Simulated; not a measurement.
The parent structure is Ge in the diamond structure (space group Fd-3m, No. 227; a = 5.762 Å).

The other end (x = 1) is Si in the diamond structure (space group Fd-3m, No. 227): 20.46 Å³/atom, gap 0.61 eV.

Method: PBE, PAW, cutoff 420 eV, no SOC, earlier PAW set.

Si replaces a fraction x of Ge; each row is one arrangement (x, atoms in the cell, starting space group or random), fully relaxed.

One change was made to it. Results:

| quantity | base | after |
|---|---|---|
| band gap | zero | 0.14 eV |
| electron mass (principal values) | – | 0.066, 0.098, 0.20 mₑ (at Y) |
| mixing energy (to 0.01 eV only: unlike meshes or grids) | – | +0.01 eV/atom |
| gap character (in this cell's own zone, which can be folded) | – | indirect, Γ → Y |

### Question
Which change produced these results?
(A) x(Si) = 0.5, 8 atoms, R3m (arrangement A)
(B) x(Si) = 0.75, 8 atoms, I-42d
(C) x(Si) = 0.25, 8 atoms, Pmma

### Answer
C, x(Si) = 0.25, 8 atoms, Pmma. For comparison, the band gap in the other runs: x(Si) = 0.5, 8 atoms, R3m (arrangement A) gives 0.38 eV; x(Si) = 0.75, 8 atoms, I-42d gives 0.60 eV.

Each cell is one ordered arrangement of few atoms, which overstates ordering effects compared with a random alloy. Effective masses come from finite differences of ±0.01 Å⁻¹. No phonon test of stability was made. The zero or small gap of SiGe3 and Ge can change with the level of theory. k-point labels follow each cell's own Brillouin zone.
